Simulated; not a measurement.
A periodic model of molten Cu22Sn3I28: The frame is taken from the liquid, at a set temperature of 1000 K (mean kinetic temperature of the stretch 994 K), run with the CHGNet potential and a short-range wall. The volume is set by the preparation, not predicted. It is a model cell: composition and starting density were chosen by hand, and all elements were melted together. Levels lie close to the Fermi energy in this frame, and no moments were tried. The stretch lasted under a few ps.

```xyz
53
Lattice="11.3416 0.0000 0.0000 0.0000 11.3416 0.0000 0.0000 0.0000 11.3416" Properties=species:S:1:pos:R:3 pbc="T T T"
Cu     2.6534     1.9717     2.1091
Cu     9.0884     1.7224     3.1161
Cu     3.1175     8.6087     1.2312
Cu     7.8430     3.4134     5.1715
Cu     1.3666     3.2480     4.8338
Cu     1.5275    10.4837     9.7924
Cu     2.7970    10.8323     1.6685
Cu     5.3697     9.7182     1.1278
Cu     3.4999     6.1029     7.3061
Cu    10.9066     8.5458     5.1112
Cu     6.7719    10.1312     9.0419
Cu     2.6195     1.4402    10.0094
Cu     4.6816     1.1728     0.8719
Cu     9.9139     3.8745     4.0122
Cu     6.3003     7.9781    11.1102
Cu    11.2242     3.6311     6.4467
Cu    11.3332     2.6175     2.0268
Cu     7.8413     9.5808     0.8062
Cu     4.3950     8.2162     9.0361
Cu     3.8257     3.3192     0.0523
Cu     5.2955     1.2217     8.4424
Cu     9.3214     9.6232    10.1545
Sn     4.4579    10.5621    10.3163
Sn     9.6396     5.6245     6.0473
Sn     6.0143     6.1114     5.5827
I      6.4844     6.7299     8.5154
I      6.2599    11.1518     6.5839
I     10.2765     6.3409     3.4106
I      0.5863     1.0889     3.9660
I      3.6478     8.7307     6.5298
I     10.2628     3.7009     8.5966
I      0.3615     6.4718     8.0408
I      2.9458     4.4677     9.5290
I      6.4944     8.4524     3.1429
I     10.2790     9.8960     2.7926
I      7.1192     0.4520     1.8117
I      8.9927     3.4793     1.3833
I      2.1174     8.4260     3.7454
I      2.4863     5.3557     4.9482
I      6.1808     2.6283    10.5149
I      4.4942     6.6238     0.4147
I      0.1240    10.4643     7.6502
I      1.8758     4.3226     1.5567
I      3.9399     0.2859     3.6719
I      0.3608     1.0322    11.2415
I      8.6830     7.0371    10.9827
I      9.1134     1.1960     5.8304
I      5.4833     3.4755     2.9521
I      8.4868     0.3929     9.7028
I      2.2770     1.0612     7.5402
I      8.2223     8.3932     6.1130
I      5.8464     3.2394     6.7419
I      0.8006     8.5238    11.2399
```

The numbers are results of PBE-D3(BJ), scalar-relativistic without spin-orbit coupling (plane waves to 420 eV, PAW), not measurements. Sampling: one k-point at (1/4, 1/4, 1/4); Fermi-Dirac width 0.1 eV; no spin polarisation. One k-point is coarse where levels lie close to the Fermi energy, as here: forces can move by some tenths of an eV/Å on a denser mesh.

Problem. What static pressure (without the ions' kinetic part) does the frame have on this sampling and cutoff?

Solution. 1.90 GPa

Problem. Predict the force on each atom.

Solution. 
| atom | Fx | Fy | Fz |
|---|---|---|---|
| Cu1 | 0.02 | -0.04 | 0.07 |
| Cu2 | -0.09 | -0.46 | 0.87 |
| Cu3 | -0.21 | -0.73 | -0.19 |
| Cu4 | -0.19 | -0.21 | 0.01 |
| Cu5 | 0.71 | -0.52 | -0.99 |
| Cu6 | 0.49 | -0.20 | 0.15 |
| Cu7 | 0.04 | 0.44 | -0.85 |
| Cu8 | -0.32 | 0.37 | 1.00 |
| Cu9 | -0.17 | 0.14 | 0.08 |
| Cu10 | -0.23 | 0.18 | -0.32 |
| Cu11 | -0.85 | -0.57 | -0.05 |
| Cu12 | 0.52 | 0.01 | 0.36 |
| Cu13 | 0.01 | -0.45 | 0.03 |
| Cu14 | 0.52 | -0.28 | -0.12 |
| Cu15 | 0.86 | 0.77 | -0.96 |
| Cu16 | -0.11 | -0.47 | -0.37 |
| Cu17 | -0.09 | 0.07 | -0.07 |
| Cu18 | 0.49 | -0.36 | 0.33 |
| Cu19 | 0.28 | 0.18 | -0.16 |
| Cu20 | 0.52 | -0.61 | 1.15 |
| Cu21 | -0.26 | 0.04 | 0.37 |
| Cu22 | 0.49 | -1.94 | 0.31 |
| Sn23 | -0.87 | 0.07 | -0.37 |
| Sn24 | -0.93 | 0.30 | 0.80 |
| Sn25 | -0.21 | -0.08 | -0.32 |
| I26 | -0.75 | -0.65 | -0.31 |
| I27 | -0.61 | -0.66 | 0.31 |
| I28 | 0.37 | 0.45 | -0.82 |
| I29 | 0.10 | 0.24 | 0.32 |
| I30 | 0.18 | -0.49 | 1.29 |
| I31 | -0.97 | -1.14 | 1.73 |
| I32 | 0.22 | 1.39 | -0.61 |
| I33 | -0.87 | 0.55 | -2.23 |
| I34 | -0.23 | -0.22 | -0.22 |
| I35 | -0.72 | -0.27 | -0.22 |
| I36 | 0.19 | -0.23 | 0.39 |
| I37 | 0.29 | 0.59 | -0.35 |
| I38 | -0.26 | 0.43 | -0.78 |
| I39 | 0.47 | -0.12 | 0.98 |
| I40 | -0.74 | 0.41 | -0.34 |
| I41 | -1.13 | -0.46 | 0.48 |
| I42 | -1.25 | -1.53 | -0.55 |
| I43 | -0.25 | 0.23 | 0.16 |
| I44 | 0.39 | 0.39 | 0.65 |
| I45 | 0.40 | 0.14 | 0.19 |
| I46 | 0.77 | 1.06 | 0.55 |
| I47 | -0.12 | 0.73 | -0.79 |
| I48 | 0.44 | 0.63 | 0.21 |
| I49 | 0.70 | 1.04 | -0.29 |
| I50 | 1.51 | 1.14 | -0.32 |
| I51 | 1.34 | 0.22 | -0.02 |
| I52 | -0.28 | 0.65 | 0.02 |
| I53 | 0.40 | -0.19 | -0.18 |
(forces in eV/Å)
